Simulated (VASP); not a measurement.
## NaF: band gap against strain

NaF (rock salt, Fm-3m, 12.407 Å³/atom and stress up to 0.12 GPa in the relaxed cell, cube axes along x, y and z) under an equal strain ε along x and y, with z held. PBEsol in VASP (plane waves, PAW), 600 eV, 12×12×12 Γ-centred mesh, Gaussian smearing 0.05 eV; ions are relaxed, or left where forces stay under 0.02 eV/Å, within the symmetry of each cell. Gaps are the smallest on the run's k-mesh, which can miss an edge that lies off it, without spin-orbit coupling; in all rows the valence edge lies at Γ and the conduction edge at Γ.

Here s stands for strain and Eg for gap.

| strain (%) | gap (eV) |
|---|---|
| 0.00 | 6.176 |
| 0.50 | 6.125 |
| 1.00 | 6.074 |
| 1.50 | 6.024 |
| 3.00 | ? |

The 4 complete rows are fitted with a straight line, Eg against s. Means: s 0.75000, Eg 6.0998. About the means, the sum of products is -0.12675 and the sum of squares of s is 1.2500; the slope is their ratio. Least squares gives Eg = 6.1758 - 0.10140·s. Residuals (row less fit): 0.0002, -0.0001, -0.0004, 0.0003; standard error 0.0004 (degrees of freedom: 2). Over these rows the gap moves by -10.14 ± 0.03 eV per unit strain.

Q: Predict the withheld Eg at s = 3.00 from the fit, and compare with the calculation.

A: Eg = 6.1758 - 0.10140 × 3.0 = 5.8716 eV. The calculation gives 5.878 eV, 0.0064 eV above the prediction (2.1 % of the range of Eg in the table). The row lies outside the fitted rows, so this is an extrapolation. The scatter of the fitted rows lies at the last printed digit.

A polynomial of degree 2 through the 6 other runs of the series gives 5.878 there, so most of the miss is curvature that the fit leaves out. Rows are the converged runs of the series near zero and its far end, less any whose ions stayed unrelaxed beside relaxed ones; series whose fitted rows scatter by over a few per cent of the range, as at a crossing or softening among them, aren't shown in this form. Most that stay on the fit to the last digits aren't either.
